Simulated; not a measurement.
Levels about the gap of amorphous Si$_{21}$Ge$_{3}$O$_{47}$ (71 atoms in a cell of 1038 Å³, 2.49 g/cm³; zone centre alone, so wide bands show as single levels with stretches between that a denser mesh fills), at the geometry that PBE relaxed, where it gives 0.0 GPa on a denser mesh. The participation number counts the atoms over which a state spreads; weights are charges in smoothed Voronoi cells. The levels come from a single point, so bond lengths are those of that geometry. Method of the levels: PBE, scalar-relativistic without spin-orbit coupling. Sampling: the zone centre alone; Fermi-Dirac width 0.02 eV; no spin polarisation. The usual formal charges leave 2 electrons over, so the level spacing at the Fermi energy parts defect or band states and needn't be the band gap. At PBE the levels at the filled edge of the gap are localised (band-tail or defect states), and the nearest spread-out levels lie 4.4 eV apart at the zone centre.

The cell was made by melting and quenching with the CHGNet potential and then relaxed with DFT. O atoms were pushed apart under 1.9 Å during the dynamics, to hinder bonds among them. The hot cell started wider than the set density and was brought back towards it in steps. It is the lowest in DFT energy of 2 quenches. It is a model cell: composition and starting density were chosen by hand, and all elements were melted together. No dispersion term was used. Its density started from a set value of 2.53 and ended at 2.49 g/cm³. The quench (nominally 390 K/ps over its main leg) was far faster than any real one, so the model tends to hold more defects than a real film. A cell of this size samples the disorder only roughly. Volume and shape were free in the relaxation.

| E - E(highest filled), eV | filling | participation number | largest on | weight O | weight Ge | weight Si |
|---|---|---|---|---|---|---|
| -0.75 | filled | 7.9 | O, 2 neighbours | 0.95 | 0.01 | 0.04 |
| -0.61 | filled | 6.0 | O, 2 neighbours | 0.96 | 0.01 | 0.04 |
| -0.58 | filled | 14.7 | O, 2 neighbours | 0.96 | 0.01 | 0.03 |
| -0.49 | filled | 8.5 | O, 2 neighbours | 0.94 | 0.02 | 0.04 |
| -0.44 | filled | 6.3 | O, 2 neighbours | 0.93 | 0.03 | 0.03 |
| -0.30 | filled | 4.4 | O, 2 neighbours | 0.94 | 0.02 | 0.04 |
| 0.00 | filled | 5.2 | Ge, 2 neighbours | 0.61 | 0.37 | 0.02 |
| 3.83 | empty | 11.9 | Ge, 4 neighbours | 0.57 | 0.32 | 0.11 |
| 4.35 | empty | 5.5 | Ge, 2 neighbours | 0.43 | 0.48 | 0.09 |
| 4.55 | empty | 14.8 | Ge, 2 neighbours | 0.51 | 0.38 | 0.11 |
| 5.32 | empty | 36.1 | Ge, 5 neighbours | 0.64 | 0.19 | 0.17 |
| 5.96 | empty | 23.4 | Si, 4 neighbours | 0.58 | 0.19 | 0.23 |
| 6.25 | empty | 24.5 | Ge, 2 neighbours | 0.57 | 0.19 | 0.24 |

Most localised among these is the filled level at -0.30 eV, on a O atom, which has 2 neighbours (Si 1.62 Å, Ge 1.89 Å).
